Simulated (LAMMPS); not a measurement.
MD of HfO2 (fluorite) with 8 % of Hf sites La at zero pressure over temperature, 758 atoms; each row names its start.

Model: classical MD, Buckingham potential of Lewis and Catlow, J. Phys. C 18, 1149 (1985), first set, used with rigid ions (no shells), PPPM sums, short-range terms cut at 10 Å, modified for these runs by an r^-4 repulsive force inside the short-range force's maximum, run in LAMMPS.

```csv
"T (K), start",state,volume,enthalpy,"first peak of g(r), Hf-O",coordination number of Hf by O,D(O)
"1200, crystal","crystal in place, with slow or partial motion within 100 ps",11.759 ± 0.001 Å³/atom,-35.8377 ± 0.0007 eV/atom,"2.17 Å, height 6.4",7.83 (counted to 3.34 Å),-
"1500, crystal","crystal in place, with slow hops of O within 100 ps",11.838 ± 0.002 Å³/atom,-35.7537 ± 0.0008 eV/atom,"2.16 Å, height 5.8",7.84 (counted to 3.34 Å),-
"2000, crystal","crystal in place, with slow hops of O within 100 ps",11.969 ± 0.001 Å³/atom,-35.6174 ± 0.0005 eV/atom,"2.16 Å, height 5.2",7.84 (counted to 3.34 Å),(7 ± 1) × 10^-7 cm²/s
"2500, crystal",superionic: O diffuses in a host lattice that stays in place,12.113 ± 0.002 Å³/atom,-35.476 ± 0.002 eV/atom,"2.14 Å, height 4.8",7.84 (counted to 3.30 Å),(1.6 ± 0.2) × 10^-6 cm²/s
```

Caution: the potential ionic pair potential lewis1985a is fitted to static crystal properties with a polarisable anion, which is rigid here.

Caution: the random arrangement on this lattice is imposed, and need not be a phase that exists in equilibrium.

Caution (row 2500, crystal): a run this short can hold a crystal over, or a liquid under, the potential's own melting point, which these runs don't give.

States go by the mean squared displacement: a species diffuses where it passes 1.5 Å², still rises and gives D over 1e-6 cm²/s; a crystal has left its structure where atoms lie 0.35 Å off their sites on average or a cubic box changes its shape by 3 %, or the axial ratios of another lie 8 % off the starting cell's, which the potential's own relaxation can also do.

Errors of D are the spread over four groups of atoms in one short run; a floor of about 5 %, a picked value, is safer.

The ± values are statistical; the model's systematic error is not in them. Nor is the scatter between random arrangements: each row has its own placement of La, with O vacancies that balance its charge, and this shifts the enthalpy by more than the ± shown.
